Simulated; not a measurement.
Candidates (primitive cells; geometry: cell and atoms relaxed with r2SCAN):
A. AlSb (F-43m), a = b = c = 4.3681 Å, α = β = γ = 60.00°
B. LaAlO$_{3}$ (Pm-3m), a = b = c = 3.787 Å, α = β = γ = 90.00°
C. AlP (F-43m), a = 3.8740 Å, b = 3.8740 Å, c = 3.8740 Å, α = 60.00°, β = 60.00°, γ = 60.00°

### Question
Put the candidates in order of hole conductivity mass, lowest first, for r2SCAN with spin-orbit coupling, rigid bands.

### Answer
A (0.39 mₑ), C (0.69 mₑ), B (1.58 mₑ)

Masses are for dilute carriers at 300 K, harmonic means over directions unless an axis is named.

LaAlO3 (Pm-3m): a high-temperature phase held by its symmetry.
